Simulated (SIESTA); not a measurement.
## Worked example: self-consistent single point of Sr3Ca (Pm-3m, 4 atoms in the cell) in SIESTA

Computed with GGA PBEsol, numerical atomic orbitals DZP, PseudoDojo PBEsol standard norm-conserving potentials (rewritten from UPF to PSML) in SIESTA.

This input was run:

```
# files in the folder: Sr.psml Ca.psml (PseudoDojo PBEsol standard)
SystemName  Sr3Ca
SystemLabel siesta

NumberOfAtoms                4
NumberOfSpecies              2
%block ChemicalSpeciesLabel
  1 38 Sr
  2 20 Ca
%endblock ChemicalSpeciesLabel
LatticeConstant              5.988750 Ang
%block LatticeVectors
     1.000000000    0.000000000    0.000000000
     0.000000000    1.000000000    0.000000000
     0.000000000    0.000000000    1.000000000
%endblock LatticeVectors
AtomicCoordinatesFormat      Bohr
%block AtomicCoordinatesAndAtomicSpecies
     0.000000000    5.658548664    5.658548664  1
     5.658548664    0.000000000    5.658548664  1
     5.658548664    5.658548664    0.000000000  1
     0.000000000    0.000000000    0.000000000  2
%endblock AtomicCoordinatesAndAtomicSpecies

XC.functional                GGA
XC.authors                   PBEsol
PAO.BasisSize                DZP
PAO.EnergyShift              0.01 Ry
MeshCutoff                   300 Ry
%block kgrid.MonkhorstPack
    4   0   0  0.0
    0   4   0  0.0
    0   0   4  0.0
%endblock kgrid.MonkhorstPack
OccupationFunction           MP
OccupationMPOrder            0
ElectronicTemperature        136.0 meV

MaxSCFIterations             150
SCF.Mixer.Method             Pulay
SCF.Mixer.Weight             0.1
SCF.Mixer.History            6
SCF.DM.Tolerance             1.0E-05
Diag.ParallelOverK           true
WriteForces                  true
Charge.Mulliken              end
```

Output (repeated stretches shortened):

```
reinit: Reading from file input.fdf

reinit: System Name: Sr3Ca
reinit: System Label: siesta

coor:   Atomic-coordinates input format  =     Cartesian coordinates
coor:                                            (in Bohr units)

siesta: Atomic coordinates (Bohr) and species
siesta:      0.00000   5.65855   5.65855  1        1
siesta:      5.65855   0.00000   5.65855  1        2
siesta:      5.65855   5.65855   0.00000  1        3
siesta:      0.00000   0.00000   0.00000  2        4

siesta: System type = bulk

initatomlists: Number of atoms, orbitals, and projectors:      4    36    72

siesta: ******************** Simulation parameters ****************************
redata: Spin configuration                          = none
redata: Time-Reversal Symmetry                      = T
redata: Number of Atomic Species                    =        2
redata: Mesh Cutoff                                 =   300.0000 Ry
redata: Net charge of the system                    =     0.0000 |e|
redata: Min. number of SCF Iter                     =        0
redata: Max. number of SCF Iter                     =      150
redata: SCF convergence failure will abort job
redata: SCF mix quantity                            = Hamiltonian
redata: Mix DM or H after convergence               =   F
redata: Recompute H after scf cycle                 =   F
redata: Mix DM in first SCF step                    =   T
redata: No kicks to SCF
redata: DM Mixing Weight for Kicks                  =     0.5000
redata: Require Harris convergence for SCF          =   F
redata: Harris energy tolerance for SCF             =     0.000100 eV
redata: Require DM convergence for SCF              =   T
redata: DM tolerance for SCF                        =     0.000010
redata: Require EDM convergence for SCF             =   F
redata: EDM tolerance for SCF                       =     0.001000 eV
redata: Require H convergence for SCF               =   T
   [... lines left out ...]
diag: Used triangular part                          = Lower
diag: Absolute tolerance                            =  0.100E-15
diag: Orthogonalization factor                      =  0.100E-05
diag: Memory factor                                 =  1.0000

superc: Internal auxiliary supercell:     3 x     3 x     3  =      27
superc: Number of atoms, orbitals, and projectors:    108    972   1944

                        Single-point calculation

superc: Internal auxiliary supercell:     3 x     3 x     3  =      27
superc: Number of atoms, orbitals, and projectors:    108    972   1944

outcell: Unit cell vectors (Ang):
        5.988750    0.000000    0.000000
        0.000000    5.988750    0.000000
        0.000000    0.000000    5.988750

outcell: Cell vector modules (Ang)   :    5.988750    5.988750    5.988750
outcell: Cell angles (23,13,12) (deg):     90.0000     90.0000     90.0000
outcell: Cell volume (Ang**3)        :    214.7873
new_DM -- step:     1
Initializing Density Matrix...

Attempting to read DM from file... Failed...
DM filled with atomic data:

InitMesh: MESH = 64 x 64 x 64 = 262144
InitMesh: Mesh cutoff (required, used) =   300.000   315.638 Ry

stepf: Methfessel-Paxton step function
       Using Hermite-Gauss polynomials of order  0
        iscf     Eharris(eV)        E_KS(eV)     FreeEng(eV)     dDmax    Ef(eV) dHmax(eV)
   scf:    1    -3832.890110    -3838.197921    -3838.207691  0.686436 -2.714770  2.262073
   scf:    2    -3838.313050    -3838.256016    -3838.266109  0.019904 -2.715220  1.964915
   scf:    3    -3838.547535    -3838.423157    -3838.436437  0.134592 -2.727172  0.366459
   scf:    4    -3838.432489    -3838.429198    -3838.440588  0.032596 -2.746616  0.110033
   scf:    5    -3838.429955    -3838.429602    -3838.441023  0.007628 -2.744321  0.019821
   scf:    6    -3838.429596    -3838.429604    -3838.441047  0.003602 -2.744192  0.011155
   scf:    7    -3838.429660    -3838.429633    -3838.441051  0.001270 -2.744639  0.003575
   scf:    8    -3838.429627    -3838.429630    -3838.441051  0.000115 -2.744542  0.000192
   scf:    9    -3838.429628    -3838.429629    -3838.441051  0.000023 -2.744531  0.000036
   scf:   10    -3838.429630    -3838.429629    -3838.441051  0.000006 -2.744533  0.000002
SCF Convergence by DM+H criterion
max |DM_out - DM_in|         :     0.0000064962
max |H_out - H_in|      (eV) :     0.0000024710
SCF cycle converged after 10 iterations

Using DM_out to compute the final energy and forces

siesta: E_KS(eV) =            -3838.4296

siesta: E_KS - E_eggbox =     -3838.4296

siesta: Atomic forces (eV/Ang):
     1    0.000000   -0.000000   -0.000000
     2   -0.000000    0.000000   -0.000000
     3   -0.000000   -0.000000    0.000000
     4    0.000000    0.000000    0.000000
   Tot   -0.000000   -0.000000   -0.000000
   Max    0.000000
   Res    0.000000    sqrt( Sum f_i^2 / 3N )
   Max    0.000000    constrained

Stress tensor Voigt[x,y,z,yz,xz,xy] (kbar):      -18.26      -18.26      -18.26        0.00        0.00        0.00
(Free)E + p*V (eV/cell)    -3835.9935
Target enthalpy (eV/cell)    -3838.4411

siesta: Program's energy decomposition (eV):
siesta: Ebs     =      -939.577730
siesta: Eions   =      6641.482351
siesta: Ena     =      2024.145606
siesta: Ekin    =      1085.634019
siesta: Enl     =       500.609500
siesta: Eso     =         0.000000
siesta: Edftu   =         0.000000
siesta: DEna    =        56.129267
siesta: DUscf   =         0.898691
siesta: DUext   =         0.000000
siesta: Ex      =      -795.795599
siesta: Ec      =       -68.568761
siesta: Exc     =      -864.364360
siesta: Eharris =     -3838.429630
siesta: Etot    =     -3838.429629
siesta: FreeEng =     -3838.441051

siesta: Stress tensor (static) (eV/Ang**3):
siesta:    -0.011395    0.000000    0.000000
siesta:     0.000000   -0.011395    0.000000
siesta:     0.000000    0.000000   -0.011395

siesta: Cell volume =        214.787277 Ang**3

siesta: Pressure (static):
siesta:                Solid            Molecule  Units
siesta:           0.00012411          0.00012411  Ry/Bohr**3
siesta:           0.01139528          0.01139529  eV/Ang**3
siesta:          18.25725869         18.25726015  kBar

mulliken: Atomic and Orbital Populations:

Species: Sr
Atom  Qatom  Qorb
               4s      5s      5s      4py     4pz     4px     5py     5pz
               5px
   1  9.960   2.002   1.345  -0.173   2.020   2.020   2.021   0.236   0.236
              0.255
   2  9.960   2.002   1.345  -0.173   2.021   2.020   2.020   0.255   0.236
              0.236
   3  9.960   2.002   1.345  -0.173   2.020   2.021   2.020   0.236   0.255
              0.236

Species: Ca
Atom  Qatom  Qorb
               3s      4s      4s      3py     3pz     3px     4py     4pz
               4px
   4 10.120   1.999   1.621  -0.318   2.014   2.014   2.014   0.258   0.258
              0.258

mulliken: Qtot =       40.000

Mulliken Atomic Populations:
Atom #   charge [q] valence [e]  Species
     1     0.039988    9.960012  Sr
     2     0.039988    9.960012  Sr
     3     0.039988    9.960012  Sr
     4    -0.119963   10.119963  Ca
 Total     0.000000
```

The run converged in 10 iterations.

The starting cell comes from a database of computed structures (which also holds hypothetical and non-ambient phases and stackings), without a prior relaxation at this level. The DZP basis made here has only s and p orbitals on Sr and Ca, as the Mulliken table shows. The empty d states of these metals take part in their bonding, so the pressure and the charges can be far from the basis-set limit, and the pressure shouldn't be read as a sign that the cell is too small.
